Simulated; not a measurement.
Terminations of the (100) face of rutile SnO2 against the chemical potential of O. Δμ(O) runs from -2.44 eV (Sn-rich) to 0 (O-rich), a span set by the bulk's formation energy; reservoirs: ½ O2(g), beta tin. Values are surface energies in J/m², without vibrational terms. Labels give the top and bottom planes; other terminations than these are not in the comparison.

All values below come from PBE (plane waves to 420 eV, PAW).

Terminations: O / O (stoichiometric); Sn / Sn (excess 1 Sn).

**Question.** Which termination is lowest at each limit, and at what surface energy?

**Answer.** Sn-rich: Sn / Sn (excess 1 Sn), 0.03 J/m²; O-rich: O / O (stoichiometric), 1.06 J/m².
